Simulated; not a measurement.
Start of a relaxation of a (6,0) arsenic nanotube:

```xyz
24
Lattice="19.5000 0.0000 0.0000 0.0000 19.5000 0.0000 0.0000 0.0000 6.2527" Properties=species:S:1:pos:R:3 pbc="T T T"
As    12.4973     9.7500     4.1685
As    13.3417    11.8237     5.2106
As    13.8973     9.7500     2.0842
As    11.1236    12.1292     4.1685
As     9.7500    13.8973     5.2106
As    12.1292    11.1236     1.0421
As    11.8237    13.3417     2.0842
As     8.3764    12.1292     4.1685
As     6.1583    11.8237     5.2106
As     9.7500    12.4973     1.0421
As     7.6763    13.3417     2.0842
As     7.0027     9.7500     4.1685
As     6.1583     7.6763     5.2106
As     7.3708    11.1236     1.0421
As     5.6027     9.7500     2.0842
As     8.3764     7.3708     4.1685
As     9.7500     5.6027     5.2106
As     7.3708     8.3764     1.0421
As     7.6763     6.1583     2.0842
As    11.1236     7.3708     4.1685
As    13.3417     7.6763     5.2106
As     9.7500     7.0027     1.0421
As    11.8237     6.1583     2.0842
As    12.1292     8.3764     1.0421
```

Computed with PBE (plane waves to 420 eV, PAW). Mesh 1×1×6. No spin polarisation. Isolated but for its images some 11 Å away. A hypothetical model, rolled from the flat sheet. Values not marked SOC lack spin–orbit coupling. Fermi–Dirac width 0.02 eV. Atoms and the period are free.

Problem. What does it relax into, and how much energy is released?

Solution. The free energy falls by 1.774 eV a period.

```xyz
24
Lattice="19.5000 0.0000 0.0000 0.0000 19.5000 0.0000 0.0000 0.0000 6.2232" Properties=species:S:1:pos:R:3 pbc="T T T"
As    12.7601     9.7500     4.1488
As    13.5574    11.9482     5.1860
As    14.1464     9.7500     2.0744
As    11.2550    12.3568     4.1488
As     9.7500    14.1464     5.1860
As    12.3568    11.2550     1.0372
As    11.9482    13.5574     2.0744
As     8.2450    12.3568     4.1488
As     5.9426    11.9482     5.1860
As     9.7500    12.7601     1.0372
As     7.5518    13.5574     2.0744
As     6.7399     9.7500     4.1488
As     5.9426     7.5518     5.1860
As     7.1432    11.2550     1.0372
As     5.3536     9.7500     2.0744
As     8.2450     7.1432     4.1488
As     9.7500     5.3536     5.1860
As     7.1432     8.2450     1.0372
As     7.5518     5.9426     2.0744
As    11.2550     7.1432     4.1488
As    13.5574     7.5518     5.1860
As     9.7500     6.7399     1.0372
As    11.9482     5.9426     2.0744
As    12.3568     8.2450     1.0372
```
